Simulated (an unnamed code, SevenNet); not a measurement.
For CdCO3 (R-3c, No. 167), the machine-learned potential SevenNet-0 (trained on PBE and PBE+U data) gives:

- lattice parameter a = 5.007 Å
- c axis length = 16.604 Å

Task: What does r²SCAN+rVV10 in the unnamed code (PAW) give for the same quantities?

Result: 
- lattice constant a: 4.936 Å (falls by 1.4 %)
- lattice parameter c: 16.112 Å (falls by 3.0 %)

Changes are worked out from the printed values.

Unless a cell is named, each level is at its own relaxed cell (SevenNet-0 12.02, r²SCAN+rVV10 11.33 Å³/atom).

The unnamed code's density-functional and Hartree–Fock values are scalar-relativistic unless marked +SOC, with PAW data made under PBE.

The unnamed code is a program for electronic structure.
